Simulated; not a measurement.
# SiS2 (I-42d, No. 122, 6 atoms in the cell; start COD 1528804; the formula has other measured phases)

Calculation: PBEsol (PAW).

Settings: plane-wave cutoff 520 eV, 10×10×10 k mesh, Fermi–Dirac smearing 0.01 eV, scalar-relativistic PAW data made under PBE.

Cell (measured lattice):

Space group I-42d (No. 122); a = b = 5.4200 Å, c = 8.7180 Å, α = β = γ = 90.00°

```tsv
atom	site	symmetry	x	y	z
S	8d	.2.	0.2272	0.2500	0.1250
Si	4a	-4..	0.0000	0.0000	0.0000
```
(The calculation used a cell of 6 atoms; values per cell refer to that cell.)

```yaml
band_gap: 2.83 eV (indirect)
smallest_direct_gap_on_the_k_points_sampled: 2.96 eV
```

Note: cell and atoms aren't relaxed at this level (largest force component 0.18 eV/Å, pressure 1.2 GPa).
